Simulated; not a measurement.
Consider a 32-atom cell of (Ga,Si)(N,C) started in the wurtzite structure, site fractions Ga 0.500, Si 0.500, N 0.500, C 0.500, short-range order -0.25 among the nearest mixed sites of the first mixed sublattice (0 is random, a negative value favours unlike neighbours), space group P1 at the end. Its start:

```xyz
32
Lattice="6.3240 0.0385 -0.0021 -3.1287 5.4312 0.0076 -0.0035 0.0123 10.1954" Properties=species:S:1:pos:R:3 pbc="T T T"
Ga    -0.0368     1.8247     0.0269
Ga     0.0127     1.8418     5.0873
Ga    -1.5299     4.5142     0.0100
Ga    -1.4967     4.5147     5.1154
Si     3.1378     1.7915    -0.0471
Si     3.1652     1.8377     5.1045
Si     1.5342     4.5271     0.0068
Si     1.6188     4.5451     5.1152
Si     1.6429     0.9663     2.5659
Si     1.5843     0.9134     7.6567
Si     0.0663     3.6787     2.5618
Ga    -0.0077     3.6312     7.6545
Ga     4.6931     0.9916     2.5604
Ga     4.7303     0.9377     7.6274
Ga     3.2243     3.6505     2.5439
Si     3.1540     3.6488     7.6280
N      0.1583     1.8950     2.0839
N      0.1302     1.7279     7.0669
C     -1.4999     4.6150     2.0143
C     -1.6853     4.5796     7.0988
C      3.0732     1.8435     1.7959
C      3.0637     1.8767     6.9931
N      1.5546     4.4711     1.8266
N      1.7174     4.4738     6.9194
N      1.7067     1.0373     4.3750
N      1.6454     1.0137     9.4598
C      0.1526     3.6826     4.4154
C      0.0937     3.6631     9.5976
C      4.7040     0.9054     4.5559
C      4.6918     0.8880     9.6182
N      3.0668     3.5929     4.5683
N      3.0077     3.6188     9.4933
```

The mixing enthalpy is taken against the end members in the wurtzite type (which need not be the stable form of CSi), relaxed in the same cell and mesh.

Values marked by level come from PBE (plane waves to 420 eV, PAW); HSE06 (plane waves to 420 eV, PAW). Geometries and values that name no level are of the first. Spin–orbit coupling is left out; PBE gaps are too small against experiment. Its k-point mesh 4×4×2, Fermi–Dirac width 0.01 eV. HSE06 ran on meshes of its own (3×3×2); its edges and gaps are taken over the mesh and over extra points off it, mostly where PBE has its edges.

```json
[
 {"end member": "GaN", "weight": "0.500", "volume per atom (Å³)": "11.76", "PBE gap (eV)": "1.71"},
 {"end member": "CSi", "weight": "0.500", "volume per atom (Å³)": "10.50", "PBE gap (eV)": "2.31"}
]
```

Q: Predict the alloy's volume, bond lengths, mixing enthalpy and gap.

A: volume per atom: 11.02 Å³
C–Ga bonds (within 1.22 times the sum of covalent radii): 1.985 Å on average, from 1.925 to 2.033 (16)
Ga–N bonds (within 1.22 times the sum of covalent radii): 2.035 Å on average, from 1.979 to 2.148 (16)
N–Si bonds (within 1.22 times the sum of covalent radii): 1.838 Å on average, from 1.766 to 1.910 (16)
C–Si bonds (within 1.22 times the sum of covalent radii): 1.863 Å on average, from 1.787 to 1.899 (16)
mixing enthalpy per site of the first mixed sublattice: 35 meV
departure of the mean lattice parameter from Vegard's line: -0.3 %
PBE gap over the mesh and listed points off it: 2.54 eV
HSE06 gap (3×3×2 mesh): 3.58 eV
